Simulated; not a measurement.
The reference is BaF2 (space group P6_3/mmc, No. 194; a = 4.3577 Å, c = 5.9960 Å; a cell from a computed database, its experimental status unchecked).

The change: the cell is scaled by 1.0292 in all directions, atoms relaxed at fixed cell.

Levels (PAW): PBEsol (420 eV, spin-orbit coupling left out); PBEsol+SOC (420 eV, noncollinear with spin-orbit coupling).

The geometry is relaxed with PBEsol.

- PBEsol valence-band top at Γ: 0.00, -0.34, -0.34 eV
- PBEsol gap character: direct at Γ
- PBEsol lowest conduction level above the VBM at special points: Γ 5.75 eV; K 5.78 eV; M 6.73 eV; L 7.11 eV
- PBEsol electron mass: 0.30 mₑ along c, 0.63 mₑ across (at Γ)

Task: What does PBEsol+SOC give at this geometry for the valence-band top at Γ, gap character, lowest conduction level above the VBM at special points and electron mass?

Result: The valence-band top at Γ (three highest Kramers pairs, from the VBM) becomes 0.00, -0.28, -0.41 eV (PBEsol: 0.00, -0.34, -0.34 eV); the gap character stays direct at Γ; the lowest conduction level above the VBM at special points remains Γ 5.75 eV; K 5.78 eV; M 6.73 eV; L 7.11 eV; the electron mass remains 0.30 mₑ along c, 0.63 mₑ across (at Γ).

Single points use the geometry relaxed with PBEsol. Differences between runs with and without spin-orbit coupling are approximate. The cells carry an imposed strain or load. Effective masses come from finite differences of ±0.01 Å⁻¹. No phonon test of stability was made.
